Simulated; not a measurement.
Si on the Hf site + O vacancy (Si_Hf+V_O) in monoclinic HfO2 (start: the Hf site; O(1,3-fold) 2.05 Å away; 96-site cell, 2×2×2 shifted sampling). The numbers are results of PBE, PAW (plane waves to 420 eV), not measurements. Total energies of the localised charge states, counted from that of charge +2, and their image corrections (point charge with alignment); the host's valence-band maximum lies at 13.691 eV on the cells' energy zero and its gap is 4.04 eV.

```json
[
 {"charge": "+2", "moment (μB)": "not spin-polarised", "E − E(first) (eV)": "0.000", "correction (eV)": "-0.416"},
 {"charge": "+1", "moment (μB)": "1.0", "E − E(first) (eV)": "16.639", "correction (eV)": "-0.296"},
 {"charge": "0", "moment (μB)": "not spin-polarised", "E − E(first) (eV)": "32.616", "correction (eV)": "0.000"}
]
```

Task: Derive the transition levels above the valence-band maximum and say which of them are thermodynamic.

Result: A level is the Fermi energy at which two charges have equal formation energy: ε(q/q′) = [E(q′) + corr(q′) − E(q) − corr(q)] / (q − q′) − E_VBM.
ε(+2/+1) = [(16.639 + -0.296) − (0.000 + -0.416)] / 1 − 13.691 = 3.07 eV
ε(+1/0) = [(32.616 + 0.000) − (16.639 + -0.296)] / 1 − 13.691 = 2.58 eV
Charge +1 lies above the lower envelope where its neighbours cross, so the level that counts is ε(+2/0) = [(32.616 + 0.000) − (0.000 + -0.416)] / 2 − 13.691 = 2.82 eV.
Thermodynamic levels at least 0.1 eV inside the gap: (+2/0) at 2.82 eV. They hold to tenths of an eV in this cell. Only the charges listed were compared. The geometries come from one start. Flagged in the runs: a host whose relaxation on this sampling wasn't shown to rest, a strain field that reaches the edge of the cell.
